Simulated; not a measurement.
Take TaC in the rock salt structure (space group Fm-3m, No. 225; a = 4.4628 Å; relaxed with 0.1 eV smearing) as the base. Axes: x, y, z lie along the cube axes.

Method: r2SCAN (PAW, no spin-orbit coupling), earlier PAW set.

Strains are applied to the cell and any free atomic positions relax; under biaxial strain the out-of-plane vector relaxes too.

One change was made to it. Results:

```json
[
 {"quantity": "energy relative to the base (free energy F)", "base": "0 meV/atom", "after": "+87 meV/atom"},
 {"quantity": "pressure (mean of the normal stresses, compression positive)", "base": "0.0 GPa", "after": "21.9 GPa"}
]
```

### Question
What was done to the base?
A) biaxial strain −4.02 %, plane normal [110], relaxed out of plane
B) uniaxial strain ε_zz = −4.29 %
C) biaxial strain −0.66 %, plane normal [001], relaxed out of plane

### Answer
A, biaxial strain −4.02 %, plane normal [110], relaxed out of plane. For comparison, the energy relative to the base in the other runs: uniaxial strain ε_zz = −4.29 % gives +56 meV/atom; biaxial strain −0.66 %, plane normal [001], relaxed out of plane gives +2.6 meV/atom.

No phonon test of stability was made. All final runs are without spin polarisation. An odd electron count without spin: TaC.
